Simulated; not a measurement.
# How far PBE and r2SCAN part for ZnS, tensor shear ε_yz = −0.98 %

The reference is ZnS in the wurtzite structure (space group P6_3mc, No. 186; a = 3.8451 Å, c = 6.3057 Å). Axes: x lies along a and z along c of the hexagonal cell.

(Cell as relaxed with PBE.)

Levels (PAW, earlier PAW set): PBE (420 eV, no SOC); r2SCAN (500 eV, no SOC).

Each level relaxes its own structure.

| base | PBE | r2SCAN |
|---|---|---|
| volume per atom | 20.19 Å³ | 19.60 Å³ |
| lattice parameter a | 3.845 Å | 3.807 Å |
| band gap | 2.07 eV | 2.77 eV |

Modification: tensor shear ε_yz = −0.98 % (engineering shear γ = -0.0196), atoms relaxed at fixed cell.

```json
[
 {"quantity": "valence-band top at Γ (three highest levels, from the VBM)", "PBE": "0.00, -0.02, -0.11 eV", "r2SCAN": "0.00, -0.02, -0.12 eV"},
 {"quantity": "shortest interatomic distance", "PBE": "2.353 Å", "r2SCAN": "2.331 Å"},
 {"quantity": "band gap", "PBE": "2.06 eV", "r2SCAN": "2.75 eV"},
 {"quantity": "electron mass", "PBE": "0.16 mₑ along z, 0.18 mₑ across (at Γ)", "r2SCAN": "0.18 mₑ along z, 0.21 mₑ across (at Γ)"}
]
```

PBE's shortest interatomic distance lies 0.022 Å above r2SCAN's (0.9 %); PBE's band gap lies 0.697 eV below r2SCAN's. Neither level is exact; r2SCAN is the comparison here, not a measurement.

The cells carry an imposed strain or load. Effective masses come from finite differences of ±0.01 Å⁻¹. No phonon test of stability was made.
